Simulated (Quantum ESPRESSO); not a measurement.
# Input and output of a self-consistent single point for SnO2 (P4_2/mnm, 6 atoms in the cell) (Quantum ESPRESSO)

Method: LDA (PZ), GBRV 1.5 ultrasoft (LDA) pseudopotentials (plane waves; Quantum ESPRESSO).

Input as run:

```fortran
&CONTROL
    calculation = 'scf'
    prefix = 'scf'
    outdir = './out'
    pseudo_dir = './'
    tprnfor = .true.
    tstress = .true.
/
&SYSTEM
    ibrav = 6
    celldm(1) = 8.9807930162
    celldm(3) = 0.673162850760
    nat = 6
    ntyp = 2
    ecutwfc = 40
    ecutrho = 200
    occupations = 'fixed'
    nbnd = 30
/
&ELECTRONS
    conv_thr = 1e-10
    mixing_beta = 0.4
/
ATOMIC_SPECIES
Sn   118.7100  sn_lda_v1.4.uspp.F.UPF
O     15.9990  o_lda_v1.2.uspp.F.UPF
ATOMIC_POSITIONS {crystal}
Sn    0.5000000000    0.5000000000    0.5000000000
Sn    0.0000000000    0.0000000000    0.0000000000
O     0.1940300000    0.8059700000    0.5000000000
O     0.8059700000    0.1940300000    0.5000000000
O     0.6940300000    0.6940300000    0.0000000000
O     0.3059700000    0.3059700000    0.0000000000
K_POINTS {automatic}
7 7 10  0 0 0
```

Output (repeated stretches shortened):

```
     G-vector sticks info
     --------------------
     sticks:   dense  smooth     PW     G-vecs:    dense   smooth      PW
     Sum        1281    1033    305                23339    16689    2797

     bravais-lattice index     =            6
     lattice parameter (alat)  =       8.9808  a.u.
     unit-cell volume          =     487.6006 (a.u.)^3
     number of atoms/cell      =            6
     number of atomic types    =            2
     number of electrons       =        52.00
     number of Kohn-Sham states=           30
     kinetic-energy cutoff     =      40.0000  Ry
     charge density cutoff     =     200.0000  Ry
     scf convergence threshold =      1.0E-10
     mixing beta               =       0.4000
     number of iterations used =            8  plain     mixing
     Exchange-correlation= SLA  PZ   NOGX NOGC
                           (   1   1   0   0   0   0   0)

     crystal axes: (cart. coord. in units of alat)
               a(1) = (   1.000000   0.000000   0.000000 )
               a(2) = (   0.000000   1.000000   0.000000 )
               a(3) = (   0.000000   0.000000   0.673163 )

     reciprocal axes: (cart. coord. in units 2 pi/alat)
               b(1) = (  1.000000  0.000000  0.000000 )
               b(2) = (  0.000000  1.000000  0.000000 )
               b(3) = (  0.000000  0.000000  1.485525 )

     ./sn_lda_v1.4.uspp.F.UPF
     Pseudo is Ultrasoft + core correction, Zval = 14.0
     Using radial grid of  891 points,  6 beta functions with:
     Q(r) pseudized with  8 coefficients,  rinner =    1.350   1.350   1.350
                                                       1.350   1.350

     ./o_lda_v1.2.uspp.F.UPF
     Pseudo is Ultrasoft + core correction, Zval =  6.0
     Using radial grid of  737 points,  5 beta functions with:
     Q(r) pseudized with  8 coefficients,  rinner =    0.900   0.900   0.900
                                                       0.900   0.900

     atomic species   valence    mass     pseudopotential
     Sn               14.00   118.71000     Sn( 1.00)
     O                 6.00    15.99900     O ( 1.00)

     16 Sym. Ops., with inversion, found ( 8 have fractional translation)

   Cartesian axes

     site n.     atom                  positions (alat units)
         1        Sn     tau(   1) = (   0.5000000   0.5000000   0.3365814  )
         2        Sn     tau(   2) = (   0.0000000   0.0000000   0.0000000  )
         3        O      tau(   3) = (   0.1940300   0.8059700   0.3365814  )
         4        O      tau(   4) = (   0.8059700   0.1940300   0.3365814  )
         5        O      tau(   5) = (   0.6940300   0.6940300   0.0000000  )
         6        O      tau(   6) = (   0.3059700   0.3059700   0.0000000  )

     number of k points=    60
                       cart. coord. in units 2pi/alat
        k(    1) = (   0.0000000   0.0000000   0.0000000), wk =   0.0040816
        k(    2) = (   0.0000000   0.0000000   0.1485525), wk =   0.0081633
        k(    3) = (   0.0000000   0.0000000   0.2971049), wk =   0.0081633
   [... 57 lines left out ...]

     Dense  grid:    23339 G-vectors     FFT dimensions: (  48,  48,  30)

     Smooth grid:    16689 G-vectors     FFT dimensions: (  40,  40,  30)

     Initial potential from superposition of free atoms

     starting charge      49.9999, renormalised to      52.0000

     Self-consistent Calculation

     iteration #  1     ecut=    40.00 Ry     beta= 0.40
     Davidson diagonalization with overlap
     ethr =  1.00E-02,  avg # of iterations =  2.5

     total energy              =    -446.78701525 Ry
     estimated scf accuracy    <       1.59634180 Ry

     iteration #  2     ecut=    40.00 Ry     beta= 0.40
     Davidson diagonalization with overlap
     ethr =  3.07E-03,  avg # of iterations =  2.0

     total energy              =    -447.09815946 Ry
     estimated scf accuracy    <       0.14065021 Ry

     iteration #  3     ecut=    40.00 Ry     beta= 0.40
     Davidson diagonalization with overlap
     ethr =  2.70E-04,  avg # of iterations =  2.1

     total energy              =    -447.10364985 Ry
     estimated scf accuracy    <       0.02441323 Ry

   [... 8 blocks of this kind left out ...]

     iteration # 12     ecut=    40.00 Ry     beta= 0.40
     Davidson diagonalization with overlap
     ethr =  2.08E-11,  avg # of iterations =  2.0

     total energy              =    -447.10652239 Ry
     estimated scf accuracy    <          1.4E-10 Ry

     iteration # 13     ecut=    40.00 Ry     beta= 0.40
     Davidson diagonalization with overlap
     ethr =  2.68E-13,  avg # of iterations =  3.8

     End of self-consistent calculation

          k = 0.0000 0.0000 0.0000 (  2057 PWs)   bands (ev):

   -11.9447 -11.2131 -10.9531 -10.9334 -10.9334 -10.8463 -10.8002 -10.7104
   -10.6863 -10.6863  -9.6563  -7.7169  -7.7169  -5.9475   0.7877   4.9062
     4.9062   5.0390   5.8872   7.0060   7.0993   7.7804   7.7804   8.2689
     8.2689   9.0444  10.0506  14.8872  15.0961  15.0961

          k = 0.0000 0.0000 0.1486 (  2020 PWs)   bands (ev):

   -11.8980 -11.1574 -11.0239 -11.0239 -10.9346 -10.8540 -10.7961 -10.7107
   -10.7003 -10.7003  -9.5993  -7.5624  -7.5624  -6.0205   0.7739   4.9510
     4.9998   4.9998   5.9543   6.2741   7.0351   7.3843   7.3843   8.2995
     8.2995   8.9597  10.7339  15.1001  15.5283  15.5283

   [... 58 blocks of this kind left out ...]

     highest occupied, lowest unoccupied level (ev):     9.0444   10.0506

!    total energy              =    -447.10652239 Ry
     estimated scf accuracy    <          2.2E-11 Ry

     The total energy is the sum of the following terms:
     one-electron contribution =    -132.84816743 Ry
     hartree contribution      =     106.42997392 Ry
     xc contribution           =    -114.12798097 Ry
     ewald contribution        =    -306.56034791 Ry

     convergence has been achieved in  13 iterations

     Forces acting on atoms (cartesian axes, Ry/au):

     atom    1 type  1   force =     0.00000000    0.00000000    0.00000000
     atom    2 type  1   force =     0.00000000    0.00000000    0.00000000
     atom    3 type  2   force =    -0.00124827    0.00124827    0.00000000
     atom    4 type  2   force =     0.00124827   -0.00124827    0.00000000
     atom    5 type  2   force =    -0.00124827   -0.00124827    0.00000000
     atom    6 type  2   force =     0.00124827    0.00124827    0.00000000

     Total force =     0.003531     Total SCF correction =     0.000001

          total   stress  (Ry/bohr**3)                   (kbar)     P=      -23.13
  -0.00015955   0.00000000   0.00000000          -23.47        0.00        0.00
   0.00000000  -0.00015955   0.00000000            0.00      -23.47        0.00
   0.00000000   0.00000000  -0.00015251            0.00        0.00      -22.44

   JOB DONE.
```

The run converged in 13 iterations.

The starting cell comes from a database of computed structures (which also holds hypothetical and non-ambient phases and stackings), without a prior relaxation at this level. Its lattice was rescaled by a random factor within 2.5 % of one.

Cost on one core of a shared machine: roughly 50 s.
